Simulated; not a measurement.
A periodic model of amorphous Si27N40B4:

```
B4N40Si27
1.0
    9.21594     0.00000     0.00000
    0.00000     9.21594     0.00000
    0.00000     0.00000     9.21594
Si N B
27 40 4
Direct
  0.66680   0.01502   0.51370
  0.76846   0.75484   0.74326
  0.20122   0.54365   0.25037
  0.84033   0.36354   0.84881
  0.64005   0.84711   0.27173
  0.61248   0.63960   0.03564
  0.07768   0.29398   0.62582
  0.91581   0.03324   0.33920
  0.39804   0.70779   0.45720
  0.29437   0.50654   0.59939
  0.97351   0.05314   0.06799
  0.97220   0.89313   0.86436
  0.67495   0.20365   0.07376
  0.41983   0.08032   0.26082
  0.75730   0.26817   0.55451
  0.31352   0.76695   0.78405
  0.67502   0.95777   0.98351
  0.70981   0.57336   0.35900
  0.88654   0.48660   0.09551
  0.20336   0.01490   0.48825
  0.06823   0.59550   0.81224
  0.21156   0.09683   0.83022
  0.89420   0.80765   0.47585
  0.39380   0.33824   0.05769
  0.15829   0.25301   0.29164
  0.21566   0.82666   0.03896
  0.93977   0.46091   0.40200
  0.78817   0.89107   0.86326
  0.73640   0.84942   0.58414
  0.73686   0.57959   0.16659
  0.50593   0.22160   0.16107
  0.59051   0.82165   0.08629
  0.90103   0.29329   0.68533
  0.65633   0.63282   0.84479
  0.03225   0.08793   0.88977
  0.49658   0.48638   0.98557
  0.97231   0.74600   0.73837
  0.31122   0.95481   0.16078
  0.78342   0.05218   0.10650
  0.65943   0.36304   0.78368
  0.06779   0.32992   0.44239
  0.31550   0.25011   0.89628
  0.24981   0.71159   0.18932
  0.55689   0.99183   0.35607
  0.30415   0.86175   0.42677
  0.94715   0.50570   0.91723
  0.25244   0.37662   0.17465
  0.03355   0.93943   0.45899
  0.18437   0.13126   0.64744
  0.82331   0.86761   0.31063
  0.61963   0.15361   0.63166
  0.80727   0.32579   0.03459
  0.40681   0.37386   0.64803
  0.56610   0.69226   0.37011
  0.28574   0.55824   0.42049
  0.80444   0.12392   0.44854
  0.75256   0.39811   0.41422
  0.87466   0.62347   0.46678
  0.02535   0.13881   0.22051
  0.29748   0.93123   0.85585
  0.13284   0.47088   0.68732
  0.60976   0.12234   0.91154
  0.21467   0.67199   0.90341
  0.03047   0.86701   0.04186
  0.38232   0.67754   0.64482
  0.01182   0.50347   0.23225
  0.28444   0.14560   0.37448
  0.61781   0.20088   0.77882
  0.28367   0.84494   0.26904
  0.36007   0.31373   0.76756
  0.58999   0.48494   0.85162
```

Methods: PBE, scalar-relativistic without spin-orbit coupling; r2SCAN, scalar-relativistic without spin-orbit coupling; HSE06, scalar-relativistic without spin-orbit coupling. Neutral PBE cell, which sets geometry, pressure and energy: sampling: a 2×2×2 Γ-centred mesh; Fermi-Dirac width 0.02 eV; no spin polarisation. Exact exchange is cut at the faces of this 9 Å cell, which leaves hybrid gaps a finite-size error.

A CHGNet melt-quench gave the starting glass, which DFT then relaxed. N atoms were pushed apart during the dynamics, to hinder bonds among them. The hot cell started wider than the set density and was brought back towards it in steps. It is the lowest in DFT energy of 2 quenches. It is a model cell: composition and starting density were chosen by hand, and all elements were melted together. No dispersion term was used. The quench was far faster than any real one, so the model tends to hold more defects than a real film. Values belong to this one cell and scatter from quench to quench. The volume was held where the preparation left it.

Problem. Give the pressure, the energy against reference phases and the spacing of the highest filled and lowest empty levels.

Solution. 
```json
{
  "Pressure on a 2×2×2 Γ-centred mesh": "2.97 GPa",
  "Largest force and stress component on that mesh (the relaxation ran on the zone centre alone)": "0.13 eV/Å and 4.3 GPa",
  "Energy relative to beta Si3N4 + bulk hexagonal BN (AA') (lowest mix at this level among the phases computed, not always the ambient ones)": "0.435 eV/atom",
  "Level gap on a 2×2×2 Γ-centred mesh (PBE)": "2.28 eV",
  "Level gap at the zone centre (PBE)": "2.27 eV",
  "Level gap at the zone centre (r2SCAN)": "2.67 eV",
  "Level gap at the zone centre (HSE06)": "3.59 eV",
  "Distance between the nearest levels spread over more than a fifth of the atoms or a third of the atoms of their main element (six at least) (PBE, zone centre)": "2.56 eV"
}
```

Problem. At PBE and the zone centre, how localised are the states just below and above the Fermi level (participation number: the atoms over which a state spreads)?

Solution. The highest filled state is spread over 8.3 atoms' worth, largest on N56, with weights by element (charge in smoothed Voronoi cells) N 0.90, Si 0.09, B 0.01. The lowest empty state is spread over 21.9 atoms' worth, largest on Si16, with weights by element (charge in smoothed Voronoi cells) N 0.50, Si 0.48, B 0.02.

At PBE the levels at the filled edge of the gap are localised (band-tail or defect states), and the nearest spread-out levels lie 2.6 eV apart at the zone centre.

Neighbours within Si-Si 2.60 Å, Si-N 2.18 Å, Si-B 2.28 Å, N-N 1.70 Å, N-B 1.86 Å, B-B 1.97 Å count as bonded. Two cations that share two anions don't count as bonded, nor two that share one unless they lie closer than Si-Si 2.38 Å, Si-B 2.09 Å, B-B 1.80 Å.

Added carriers, by PBE, scalar-relativistic without spin-orbit coupling on the zone centre alone. Charged cells keep the cell fixed and stand in a uniform background, with no image correction, at a width of 0.01 eV; where the count is odd the moment is locked at 1 μB, unless the neutral cell bore moments. Each starts from the undistorted neutral geometry alone. PBE's self-interaction favours spread-out carriers, so it can miss traps that a hybrid finds.

Problem. What happens at PBE when the cell takes an extra electron and the atoms relax?

Solution. Relaxation lowers the charged cell by 1.06 eV. The largest moves are Si16 0.50 Å, N63 0.27 Å, Si20 0.21 Å, N43 0.16 Å. The level that holds the added charge spreads over 9.1 atoms' worth, most on Si16 (weight 0.22): a partly localised carrier. No bond crosses its cut-off with a change of over 0.15 Å. Made neutral again at that geometry, the cell lies +1.21 eV from the neutral start (a closed shell was imposed there, with levels 0.12 eV apart, so this is an upper bound).

Problem. What happens at PBE when the cell takes a hole and the atoms relax?

Solution. Relaxation lowers the charged cell by 0.17 eV. The largest moves are Si8 0.13 Å, N39 0.07 Å, N48 0.07 Å, Si11 0.06 Å. The level that was emptied spreads over 7.7 atoms' worth, most on N56 (weight 0.25): a partly localised carrier. No bond crosses its cut-off with a change of over 0.15 Å. Made neutral again at that geometry, the cell lies +0.28 eV from the neutral start.

A PBE run started with 1 μB on atoms that lack a bond or may hold spare charge lost its moments; other starts weren't tried.
